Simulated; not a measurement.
Quartz-high SiO2 (high-temperature phase) was calculated with PBEsol (PAW).

Run with plane-wave cutoff 520 eV, 12×12×6 k mesh (along the axes of the cell as run), Fermi–Dirac smearing 0.01 eV, scalar-relativistic PAW data made under PBE.

Cell (relaxed at this level):

```
O2Si
1.0
    5.08145     0.00000     0.00000
   -2.54072     4.40066     0.00000
    0.00000     0.00000     5.55966
Si O
3 6
Direct
  0.00000   0.50000   0.66667
  0.50000   0.00000   0.00000
  0.50000   0.50000   0.33333
  0.79223   0.58446   0.50000
  0.20777   0.79223   0.83333
  0.41554   0.20777   0.16667
  0.20777   0.41554   0.50000
  0.79223   0.20777   0.83333
  0.58446   0.79223   0.16667
```

**Question.** What does this level give for the band gap?

**Answer.** 
- band gap = 5.55 eV (on the SCF k mesh)

Note: symmetry holds this phase in the static calculation, where it need not be a minimum; held by symmetry at 0 K, a high-temperature phase can be a saddle point.

Static lattice: no zero-point or thermal effects.

Cost on a shared machine: roughly 4 core-minutes.
